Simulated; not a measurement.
Start of a relaxation of a one-dimensional NaCl body, 24 atoms a period:

```yaml
crystal:
  lattice:
    - [14.00000, 0.00000, 0.00000]
    - [0.00000, 14.00000, 0.00000]
    - [0.00000, 0.00000, 16.92000]
  atoms:
    - { symbol: Na, position: [0.39929, 0.39929, 0.00000] }
    - { symbol: Cl, position: [0.39929, 0.39929, 0.16667] }
    - { symbol: Na, position: [0.39929, 0.39929, 0.33333] }
    - { symbol: Cl, position: [0.39929, 0.39929, 0.50000] }
    - { symbol: Na, position: [0.39929, 0.39929, 0.66667] }
    - { symbol: Cl, position: [0.39929, 0.39929, 0.83333] }
    - { symbol: Cl, position: [0.39929, 0.60071, 0.00000] }
    - { symbol: Na, position: [0.39929, 0.60071, 0.16667] }
    - { symbol: Cl, position: [0.39929, 0.60071, 0.33333] }
    - { symbol: Na, position: [0.39929, 0.60071, 0.50000] }
    - { symbol: Cl, position: [0.39929, 0.60071, 0.66667] }
    - { symbol: Na, position: [0.39929, 0.60071, 0.83333] }
    - { symbol: Cl, position: [0.60071, 0.39929, 0.00000] }
    - { symbol: Na, position: [0.60071, 0.39929, 0.16667] }
    - { symbol: Cl, position: [0.60071, 0.39929, 0.33333] }
    - { symbol: Na, position: [0.60071, 0.39929, 0.50000] }
    - { symbol: Cl, position: [0.60071, 0.39929, 0.66667] }
    - { symbol: Na, position: [0.60071, 0.39929, 0.83333] }
    - { symbol: Na, position: [0.60071, 0.60071, 0.00000] }
    - { symbol: Cl, position: [0.60071, 0.60071, 0.16667] }
    - { symbol: Na, position: [0.60071, 0.60071, 0.33333] }
    - { symbol: Cl, position: [0.60071, 0.60071, 0.50000] }
    - { symbol: Na, position: [0.60071, 0.60071, 0.66667] }
    - { symbol: Cl, position: [0.60071, 0.60071, 0.83333] }
```

All values below come from PBE (plane waves to 420 eV, PAW). Mesh 1×1×2. No spin polarisation. Isolated but for its images some 11 Å away. A hypothetical model. The relaxation keeps the symmetry of the start. Fermi–Dirac width 0.02 eV. Atoms and the period are free.

Question: What does it relax into, and how much energy is released?

Answer: The free energy falls by 0.816 eV a period.

```yaml
crystal:
  lattice:
    - [14.00000, 0.00000, 0.00000]
    - [0.00000, 14.00000, 0.00000]
    - [0.00000, 0.00000, 16.03987]
  atoms:
    - { symbol: Na, position: [0.40796, 0.40796, 0.00000] }
    - { symbol: Cl, position: [0.39465, 0.39465, 0.16667] }
    - { symbol: Na, position: [0.40796, 0.40796, 0.33333] }
    - { symbol: Cl, position: [0.39465, 0.39465, 0.50000] }
    - { symbol: Na, position: [0.40796, 0.40796, 0.66667] }
    - { symbol: Cl, position: [0.39465, 0.39465, 0.83333] }
    - { symbol: Cl, position: [0.39465, 0.60535, 0.00000] }
    - { symbol: Na, position: [0.40796, 0.59204, 0.16667] }
    - { symbol: Cl, position: [0.39465, 0.60535, 0.33333] }
    - { symbol: Na, position: [0.40796, 0.59204, 0.50000] }
    - { symbol: Cl, position: [0.39465, 0.60535, 0.66667] }
    - { symbol: Na, position: [0.40796, 0.59204, 0.83333] }
    - { symbol: Cl, position: [0.60535, 0.39465, 0.00000] }
    - { symbol: Na, position: [0.59204, 0.40796, 0.16667] }
    - { symbol: Cl, position: [0.60535, 0.39465, 0.33333] }
    - { symbol: Na, position: [0.59204, 0.40796, 0.50000] }
    - { symbol: Cl, position: [0.60535, 0.39465, 0.66667] }
    - { symbol: Na, position: [0.59204, 0.40796, 0.83333] }
    - { symbol: Na, position: [0.59204, 0.59204, 0.00000] }
    - { symbol: Cl, position: [0.60535, 0.60535, 0.16667] }
    - { symbol: Na, position: [0.59204, 0.59204, 0.33333] }
    - { symbol: Cl, position: [0.60535, 0.60535, 0.50000] }
    - { symbol: Na, position: [0.59204, 0.59204, 0.66667] }
    - { symbol: Cl, position: [0.60535, 0.60535, 0.83333] }
```
